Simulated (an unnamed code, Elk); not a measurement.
An unnamed-code input for a self-consistent single point of Co3Mo (Amm2, 4 atoms in the cell) (DFT, LDA (PW92), plane waves, PAW files made with PBE):

Unnamed-code input:
```yaml
# Co3Mo
crystal:
  lattice:
    - [8.239250, 0.000000, 0.000000]
    - [0.000000, 1.316460, 2.273500]
    - [0.000000, -1.316460, 2.273500]
  atoms:
    - { symbol: Co, position_ang: [0.000000, 0.000000, 3.033031] }
    - { symbol: Co, position_ang: [6.294952, -0.000000, 1.514060] }
    - { symbol: Co, position_ang: [1.944298, -0.000000, 1.514060] }
    - { symbol: Mo, position_ang: [4.119625, 0.000000, 3.032849] }
basis:
  ecutwfc: 420.0
kpoints:
  mp_grid:
    grid: [4, 12, 12]
hamiltonian:
  xc: lda
  pseudopotentials:
    paw: { folder: ./paw }
    kind: paw
scf:
  occupations:
    method: gaussian
    width: 0.136
output:
  forces: true
  eigenvalues: true
  stress: true
```

Q: Write the same calculation as an input for Elk.

A: This is the input that was run; spellings and numerical settings could be chosen otherwise.

```
tasks
  0

stype
  0

swidth
  0.00499791

maxscl
  100

avec
   15.5699259723    0.0000000000    0.0000000000
    0.0000000000    2.4877488540    4.2962923443
    0.0000000000   -2.4877488540    4.2962923443

sppath
  'species/'

atoms
  2
  'Co.in'
  3
  0.0000000000  0.6670400000  0.6670400000    0.0 0.0 0.0
  0.7640200000  0.3329800000  0.3329800000    0.0 0.0 0.0
  0.2359800000  0.3329800000  0.3329800000    0.0 0.0 0.0
  'Mo.in'
  1
  0.5000000000  0.6670000000  0.6670000000    0.0 0.0 0.0

ngridk
  4 12 12
```

Both inputs run without spin polarisation, so any magnetism of this cobalt-rich cell is left out. The Elk input covers the self-consistent ground state only and does not ask for the forces and stress. Basis settings and potentials, where a program has them, do not carry over. This input uses DFT, LDA (PW92), all-electron FP-LAPW, Elk's shipped species files, default APW+lo basis. LDA parametrisations can differ slightly between programs.

The starting cell comes from a database of computed structures (which also holds hypothetical and non-ambient phases and stackings), without a prior relaxation at this level.
